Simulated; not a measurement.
S on the 1x1 (110) surface of zinc-blende InP (cut with top plane In + P), one in a 1x1 cell, started at the site 'hollow In-In-P-P'

The numbers are results of PBE (plane waves to 420 eV, PAW), not measurements.

Model: 11-atom slab, 8.9 Å thick at the start under the adsorbate (thin: gaps and levels are the slab's own), 6x4x1 mesh, Fermi-Dirac 0.01 eV, dipole correction, 4 atoms held, the rest relaxed; start symmetry kept, larger cells not searched; spin-polarised, ending with about 0.1 μB a cell, a value that depends on the mesh; orders that need a larger cell were not tried, no spin-orbit, no U, no dispersion correction. The slab shows no gap over 0.04 eV on its mesh. At the end it is bonded to P. In PBE it is, or lies within 0.03 eV of, the lowest of the starts that converged.

The adsorption energy against ⅛ S8(g) is -0.15 eV and the work function of the top face comes out as 5.05 eV. The change of the step from the bottom to the top vacuum level, against the clean slab comes out as 0.49 eV. The energy released by relaxation comes out as 1.56 eV. The height of the binding atom over the mean of the host atoms within 0.3 Å of the top one comes out as 1.113 Å. The nearest host atoms of the binding atom is P at 2.06 Å, In at 3.34 Å, In at 3.47 Å, the largest move of a host atom is 0.85 Å and the note is in the relaxation the adsorbate left its starting site by 1.0 Å. The cost is around 15 core-minutes (rough).

A negative adsorption energy means that the adsorbate is more stable on the surface than in its reference.
